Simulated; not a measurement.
A computed series for MoTe2: response to strain

Consider MoTe2 (space group P6_3/mmc, No. 194; layered, stacked along the Cartesian z axis).

```xyz
6
Lattice="3.4340 0.0000 0.0000 -1.7170 2.9739 0.0000 0.0000 0.0000 13.3294" Properties=species:S:1:pos:R:3 pbc="T T T"
Te     1.7170     0.9913     5.1479
Te     0.0000     1.9826    11.8126
Te     0.0000     1.9826     8.1815
Te     1.7170     0.9913     1.5168
Mo     1.7170     0.9913     9.9971
Mo     0.0000     1.9826     3.3324
```

Cartesian axes are those of the cell as printed.

Strains are applied to the cell and any free atomic positions relax.

Calculations: PBEsol-D3(BJ) (PAW, without spin-orbit coupling).

Notes on the quantities. energy relative to the base: free energy F.

```json
[
 {"change": "base", "energy relative to the base": "0 meV/atom", "smallest direct gap": "0.79 eV", "volume per atom": "22.69 Å³"},
 {"change": "uniaxial strain ε_xx = +1.80 %", "energy relative to the base": "+3.4 meV/atom", "smallest direct gap": "0.88 eV", "volume per atom": "23.10 Å³"},
 {"change": "uniaxial strain ε_xx = +2.40 %", "energy relative to the base": "+5.9 meV/atom", "smallest direct gap": "0.91 eV", "volume per atom": "23.23 Å³"},
 {"change": "uniaxial strain ε_xx = +3.00 %", "energy relative to the base": "[?]", "smallest direct gap": "[?]", "volume per atom": "23.37 Å³"}
]
```

Question: Fill in the withheld entries from the trend.

Answer: 
- uniaxial strain ε_xx = +3.00 %, energy relative to the base: +9.1 meV/atom
- uniaxial strain ε_xx = +3.00 %, smallest direct gap: 0.94 eV

With Te present, leaving out spin-orbit coupling can change the band edges. Gaps are read on the SCF mesh and a high-symmetry path. No phonon test of stability was made.
